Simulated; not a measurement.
Defect migration in Al2ZnSe4 (I-4): Se vacancy, charge state +2. Level of theory: PBE, PAW (plane waves to 420 eV).

Settings: 56 host sites, the relaxed PBE lattice, the Γ point alone, smearing 0.01 eV, spin-restricted, no image-charge correction. Energies are static. The charge state is imposed; whether it is stable for some Fermi level was not computed. Forms of the defect that were not tried may lie lower.

Barriers: single points on a 2×2×2 k-point mesh shifted by half a step at the bands' geometries (they differ from the bands' own by up to 0.22 eV, and are uncertain by about as much).

Relaxed starting cell (atoms counted from 1):

```xyz
55
Lattice="11.2523 0.0000 0.0000 0.0000 11.2523 0.0000 0.0000 0.0000 10.9836" Properties=species:S:1:pos:R:3 pbc="T T T"
Al     2.4920    -0.3840     3.2045
Al     2.8243     5.6422     2.7754
Al     8.4392     0.0122     2.7727
Al     8.4423     5.6174     2.7797
Al     2.4524     3.3202    -0.4137
Al     2.8766     8.4148     0.0180
Al     8.4523     2.8651     0.0440
Al     8.5016     8.4070     0.0229
Zn    -0.0751     0.1030     0.0001
Zn    -0.0567     5.6789     0.0150
Zn     6.0670    -0.3486    -0.3433
Zn     5.7182     5.7145     0.0822
Se     4.2475     7.1184     1.5025
Se     9.8405     1.5159     1.4934
Se     9.8774     7.1077     1.5114
Se     4.2773     4.1696     4.0187
Se     4.3400     9.7626     4.0922
Se     9.9244     4.2089     4.0603
Se     9.9093     9.8433     4.0587
Se     1.3678     4.1502     1.4830
Se     1.4643     9.8829     1.3512
Se     7.0090     4.1486     1.4887
Se     7.0609     9.7197     1.4862
Se     1.3019     1.4135     4.1065
Se     1.3320     7.0434     4.0520
Se     6.8973     1.4092     4.0055
Se     6.9659     7.0301     4.0631
Al    -0.0778     2.8331     8.1809
Al     0.0102     8.4396     8.2546
Al     5.6218     2.7986     8.1823
Al     5.6427     8.4005     8.2067
Al    -0.0737    -0.0108     5.5610
Al    -0.0210     5.6439     5.5055
Al     5.6408     0.0129     5.5300
Al     5.6250     5.5945     5.4716
Zn     2.8348     2.8405     5.5393
Zn     2.7997     8.3595     5.5691
Zn     8.4021     2.8077     5.4494
Zn     8.4487     8.4174     5.5083
Se     1.3895     4.2899     6.9450
Se     1.4096     9.9187     6.9539
Se     7.0367     4.2745     6.9218
Se     7.0440     9.9069     6.9472
Se     1.4656     1.4579     9.4988
Se     1.4880     7.0424     9.5782
Se     7.1478     1.4752     9.5216
Se     7.1411     7.0371     9.5416
Se     4.1843     1.3124     6.9642
Se     4.2145     6.9016     6.9609
Se     9.7523     1.3312     6.9568
Se     9.8410     6.9670     6.9701
Se     4.2732     4.3194     9.5241
Se     4.1824     9.8499     9.5229
Se     9.7650     4.2524     9.5464
Se     9.7995     9.8567     9.5692
```
Cell charge +2.

End state 1 differs by these moves (Å; atoms that move under 0.08 Å are left out):

```csv
atom,element,Δx,Δy,Δz
1,Al,0.31,0.36,-0.43
2,Al,0.31,0.36,0.43
5,Al,0.72,-1.02,0.00
6,Al,-0.12,0.04,0.00
7,Al,-0.02,-0.11,0.00
8,Al,-0.12,0.06,0.00
9,Zn,-0.01,-0.20,0.08
10,Zn,-0.38,0.29,-0.36
11,Zn,-0.38,0.29,0.36
12,Zn,-0.01,-0.20,-0.08
13,Se,-0.08,-0.13,-0.15
16,Se,0.05,0.04,0.09
17,Se,-0.04,0.07,-0.04
18,Se,0.06,0.00,-0.05
20,Se,2.89,-2.68,0.00
21,Se,-0.08,-0.13,0.15
24,Se,0.05,0.04,-0.09
25,Se,-0.04,0.07,0.04
26,Se,0.06,0.00,0.05
28,Al,0.09,-0.01,0.00
30,Al,0.09,-0.01,0.00
32,Al,0.08,0.04,-0.09
35,Al,0.08,0.04,0.09
37,Zn,0.03,0.15,0.00
42,Se,0.09,0.02,0.04
44,Se,-0.11,-0.16,0.03
46,Se,-0.03,-0.11,0.02
50,Se,0.09,0.02,-0.04
52,Se,-0.11,-0.16,-0.03
54,Se,-0.03,-0.11,-0.02
```

What is the computed forward and backward barriers to end state 1 (PBE, PAW)?

forward 1.17 eV, backward 1.17 eV; at the saddle point atom 20 has neighbours Al at 2.30, Al at 2.67, Al at 2.73 Å. The program found a first-order saddle point.

End state 2 differs by these moves (Å; atoms that move under 0.08 Å are left out):

```json
[
 {"atom": "1", "element": "Al", "Δx": "0.65", "Δy": "0.75", "Δz": "0.00"},
 {"atom": "5", "element": "Al", "Δx": "0.30", "Δy": "-0.50", "Δz": "0.43"},
 {"atom": "6", "element": "Al", "Δx": "0.30", "Δy": "-0.50", "Δz": "-0.43"},
 {"atom": "9", "element": "Zn", "Δx": "-0.36", "Δy": "0.23", "Δz": "-0.34"},
 {"atom": "10", "element": "Zn", "Δx": "-0.03", "Δy": "-0.15", "Δz": "0.07"},
 {"atom": "11", "element": "Zn", "Δx": "-0.36", "Δy": "0.23", "Δz": "0.34"},
 {"atom": "12", "element": "Zn", "Δx": "-0.03", "Δy": "-0.15", "Δz": "-0.07"},
 {"atom": "19", "element": "Se", "Δx": "0.08", "Δy": "-0.01", "Δz": "-0.05"},
 {"atom": "21", "element": "Se", "Δx": "2.70", "Δy": "2.73", "Δz": "0.00"},
 {"atom": "26", "element": "Se", "Δx": "0.08", "Δy": "-0.01", "Δz": "0.05"},
 {"atom": "43", "element": "Se", "Δx": "0.09", "Δy": "0.00", "Δz": "0.01"},
 {"atom": "45", "element": "Se", "Δx": "-0.13", "Δy": "-0.12", "Δz": "-0.05"},
 {"atom": "46", "element": "Se", "Δx": "-0.06", "Δy": "-0.09", "Δz": "0.05"},
 {"atom": "50", "element": "Se", "Δx": "0.09", "Δy": "0.00", "Δz": "-0.01"},
 {"atom": "52", "element": "Se", "Δx": "-0.13", "Δy": "-0.12", "Δz": "0.05"},
 {"atom": "55", "element": "Se", "Δx": "-0.06", "Δy": "-0.09", "Δz": "-0.05"}
]
```

What is the computed forward and backward barriers to end state 2 (PBE, PAW)?

forward 0.92 eV, backward 0.92 eV; at the saddle point atom 21 has neighbours Al at 2.32, Al at 2.82, Al at 2.86 Å. The program found a first-order saddle point.

End state 3 differs by these moves (Å; atoms that move under 0.08 Å are left out):

```tsv
atom	element	Δx	Δy	Δz
1	Al	0.71	0.07	-0.89
5	Al	0.36	-0.49	0.41
6	Al	-0.04	-0.04	-0.06
9	Zn	0.06	-0.08	-0.02
10	Zn	0.07	-0.09	0.06
11	Zn	-0.35	0.34	0.30
12	Zn	-0.06	-0.07	-0.07
16	Se	0.08	0.08	0.02
17	Se	-0.15	0.15	0.08
20	Se	0.04	-0.06	0.03
21	Se	-0.06	-0.14	0.07
24	Se	3.01	0.12	-2.68
28	Al	0.10	-0.02	0.14
29	Al	-0.02	-0.07	0.07
30	Al	0.05	0.04	0.12
32	Al	-0.42	-0.35	0.38
35	Al	0.04	0.10	0.03
36	Zn	0.34	0.42	0.33
37	Zn	-0.08	0.01	-0.05
38	Zn	-0.04	0.10	-0.01
44	Se	0.04	-0.08	0.04
45	Se	0.00	-0.10	-0.03
49	Se	0.00	0.09	-0.02
50	Se	0.00	0.13	0.03
52	Se	-0.11	-0.08	0.04
```

Estimate the forward and backward barriers to end state 3 that PBE, PAW returns for this input.

forward 1.40 eV, backward 1.40 eV; at the saddle point atom 24 has neighbours Al at 2.26; Zn at 2.51 Å. The program found a first-order saddle point.

End state 4 differs by these moves (Å; atoms that move under 0.08 Å are left out):

| atom | element | Δx | Δy | Δz |
|---|---|---|---|---|
| 1 | Al | 0.32 | 0.39 | -0.45 |
| 3 | Al | 0.40 | -0.34 | -0.45 |
| 5 | Al | 0.41 | -0.51 | 0.47 |
| 8 | Al | -0.03 | -0.04 | -0.06 |
| 9 | Zn | 0.17 | -0.12 | -0.04 |
| 10 | Zn | 0.10 | -0.05 | 0.00 |
| 11 | Zn | -0.45 | 0.37 | 0.33 |
| 12 | Zn | -0.07 | -0.13 | -0.01 |
| 14 | Se | 0.11 | 0.01 | -0.06 |
| 19 | Se | -0.08 | 0.06 | 0.12 |
| 21 | Se | -0.05 | -0.12 | 0.12 |
| 22 | Se | 0.04 | -0.07 | 0.03 |
| 24 | Se | 0.04 | 0.02 | -0.08 |
| 26 | Se | -2.61 | 0.05 | -2.50 |
| 28 | Al | 0.13 | -0.01 | 0.12 |
| 30 | Al | 0.04 | 0.01 | 0.14 |
| 31 | Al | -0.02 | -0.04 | 0.12 |
| 32 | Al | 0.12 | 0.07 | -0.05 |
| 33 | Al | 0.07 | 0.04 | 0.00 |
| 34 | Al | -0.50 | -0.38 | 0.41 |
| 36 | Zn | -0.09 | 0.06 | -0.10 |
| 38 | Zn | 0.40 | 0.44 | 0.42 |
| 39 | Zn | -0.10 | -0.06 | 0.02 |
| 42 | Se | -0.06 | 0.06 | 0.07 |
| 44 | Se | 0.09 | -0.06 | 0.05 |
| 46 | Se | 0.00 | -0.11 | 0.02 |
| 47 | Se | -0.02 | -0.10 | 0.01 |
| 48 | Se | -0.05 | 0.14 | 0.02 |
| 50 | Se | 0.11 | 0.03 | 0.03 |
| 52 | Se | -0.09 | -0.10 | 0.06 |

Estimate the forward and backward barriers to end state 4 that PBE, PAW returns for this input.

forward 1.84 eV, backward 1.84 eV; at the saddle point atom 26 has neighbours Al at 2.45, Al at 2.53; Zn at 3.15 Å. The program found a first-order saddle point.

End state 5 differs by these moves (Å; atoms that move under 0.08 Å are left out):

```csv
atom,element,Δx,Δy,Δz
1,Al,0.33,0.38,-0.37
2,Al,-0.03,-0.10,0.06
5,Al,0.31,-0.50,0.41
6,Al,-0.57,-0.34,0.43
8,Al,-0.04,0.09,0.00
10,Zn,0.00,-0.11,0.01
11,Zn,-0.09,0.79,0.72
12,Zn,-0.20,-0.17,-0.05
13,Se,-0.08,-0.03,0.02
15,Se,-0.04,0.00,-0.07
21,Se,-0.16,0.01,0.14
23,Se,-0.03,0.08,0.01
26,Se,0.07,0.00,0.07
28,Al,0.09,-0.02,0.06
31,Al,0.37,-0.29,-0.39
32,Al,0.10,0.01,-0.01
37,Zn,-0.01,0.10,-0.09
38,Zn,0.06,0.01,0.06
39,Zn,0.07,0.00,-0.06
43,Se,0.07,0.05,-0.02
44,Se,0.01,-0.08,0.03
47,Se,-0.15,0.05,0.13
50,Se,0.10,0.00,0.00
52,Se,-0.16,-0.11,0.00
53,Se,-0.03,2.92,2.96
```

Predict the forward and backward barriers to end state 5 from PBE, PAW.

forward 1.53 eV, backward 1.53 eV; at the saddle point atom 53 has neighbours Al at 2.38; Zn at 2.33 Å. The program found a first-order saddle point.
